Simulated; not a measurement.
# A computed series for ZnInGaO4: element substitutions

Take ZnInGaO4 (space group R3m, No. 160) as the base.

```
ZnInGaO4
1.0
    1.65751     0.95696     8.58477
   -1.65751     0.95696     8.58477
    0.00000    -1.91393     8.58477
In Ga Zn O
1 1 1 4
Direct
  0.99705   0.99705   0.99705
  0.21287   0.21287   0.21287
  0.78131   0.78131   0.78131
  0.13628   0.13628   0.13628
  0.87884   0.87884   0.87884
  0.28876   0.28876   0.28876
  0.70489   0.70489   0.70489
```

Each row replaces one element on all its sites; cell and atoms are relaxed.

Levels (PAW, earlier PAW set): PBEsol (420 eV, no spin-orbit coupling); r2SCAN (500 eV, no spin-orbit coupling).

Band gaps by level, all at the geometries relaxed with PBEsol:

```json
[
 {"case": "base", "PBEsol": "1.17 eV", "r2SCAN": "1.74 eV"},
 {"case": "In → Ir", "PBEsol": "zero", "r2SCAN": "[?]"},
 {"case": "Zn → Hg", "PBEsol": "zero", "r2SCAN": "[?]"}
]
```

**Question.** Complete the table.

**Answer.** 
- In → Ir, r2SCAN: 0.52 eV
- Zn → Hg, r2SCAN: 0.31 eV

Single points use the geometry relaxed with PBEsol. Spin-orbit coupling, missing from the scalar runs, can matter with Hg and Ir. Stability against distortions was not tested. As relaxed here, ZnGaIrO4 and InGaHgO4 are hypothetical phases, not in the database extracts checked. No Hubbard U is applied, and correlation can decide whether such a compound is a metal. The final runs are not spin-polarised. Gaps under 0.05 eV, about the width of the smearing, are given as zero. A zero or small gap of ZnGaIrO4 and InGaHgO4 can be the functional's error rather than a property of the material.
